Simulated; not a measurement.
O on the (0001) surface of wurtzite GaN (2x2 with 3 H on 4 top atoms; a constructed slab, bottom: 3 H on 4 bottom sites), one in a cell of 36 Å², started at the site 'top H'

Host crystal: wurtzite GaN, with a band gap (PBE, scalar-relativistic without spin-orbit coupling).

Level of theory: r2SCAN, at the PBE geometry and the start's symmetry (plane waves to 500 eV, PAW).

Slab: 47 atoms, 13.8 Å thick at the start with caps and adatoms under the adsorbate (thin: gaps and levels are the slab's own); k 4x4x1, smearing 0.01 eV, dipole-corrected; single point; on the structure that PBE left under its start's symmetry; spin-polarised, no spin-orbit, no U, no dispersion correction. The starting moment vanished. The program's check for a lower electronic state was not made. At the end it is bonded to Ga. In PBE it is, or lies within 0.03 eV of, the lowest of the starts that converged; the order may differ at this level.

| Item | Value |
|---|---|
| energy of the end state, in which the adsorbate took H from the surface, giving HO, against ½ O2(g) at the same level | -66.5 kcal/mol |
| gap of the slab on its k-mesh | 2.30 eV |
| highest filled level below the top vacuum level | 7.34 eV |
| change of the step from the bottom to the top vacuum level, against the clean slab | 0.31 eV |
| height of the binding atom over the mean of the host atoms within 0.3 Å of the top one | 0.174 Å |
| magnetic moment of the cell | 0.00 μB |
| caution | the clean host was not checked against rearrangement in a larger or rattled cell |

A negative adsorption energy means that the adsorbate is more stable on the surface than in its reference.
